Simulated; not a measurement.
Terminations of the (001) face of monoclinic HfO2 against the chemical potential of O. Δμ(O) runs from -5.19 eV (Hf-rich) to 0 (O-rich), a span set by the bulk's formation energy; reservoirs: hcp Hf, ½ O2(g). Values are surface energies in J/m², without vibrational terms. The slabs are relaxed, and labels give the top and bottom planes as cut, before relaxation (on the Hf / Hf slab, O then moves outside the Hf plane); the O / O slab is spin-polarised, with no net moment. Other terminations are not in the comparison, among them the stoichiometric O-terminated cut between two neighbouring O planes, which is expected to be the stable one over most of the range. So the lower value here is not the surface energy of the most stable (001) face.

Level of theory: PBE (plane waves to 420 eV, PAW).

```tsv
Δμ(O) (eV)	Hf / Hf (stoichiometric)	O / O (excess 1 Hf)
-5.19	2.14	2.10
-4.15	2.14	2.72
-3.11	2.14	3.34
-2.08	2.14	3.96
-1.04	2.14	4.57
0.00	2.14	5.19
```
